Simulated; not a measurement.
The reference is GaN in the wurtzite structure (space group P6_3mc, No. 186; a = 3.218 Å, c = 5.243 Å). Axes: x lies along a and z along c of the hexagonal cell.

Method: PBE (PAW, no spin-orbit coupling).

Strains are applied to the cell and any free atomic positions relax.

One change was made to it. Results:

The band gap decreases by 0.08 eV to 1.63 eV; the shortest interatomic distance falls by 0.006 Å, from 1.967 Å to 1.961 Å; the energy grows by 3.7 meV/atom; the electron mass goes from 0.14 mₑ along c, 0.16 mₑ across (at Γ) to 0.14 mₑ along z, 0.16 mₑ across (at Γ).

Which change produced these results?
(A) tensor shear ε_xz = +1.67 %
(B) tensor shear ε_xz = +1.33 %
(C) tensor shear ε_xz = +0.33 %

A, tensor shear ε_xz = +1.67 %. For comparison, the energy relative to the base in the other runs: tensor shear ε_xz = +0.33 % gives +0.2 meV/atom; tensor shear ε_xz = +1.33 % gives +2.3 meV/atom.

Effective masses come from finite differences of ±0.01 Å⁻¹. No phonon test of stability was made.
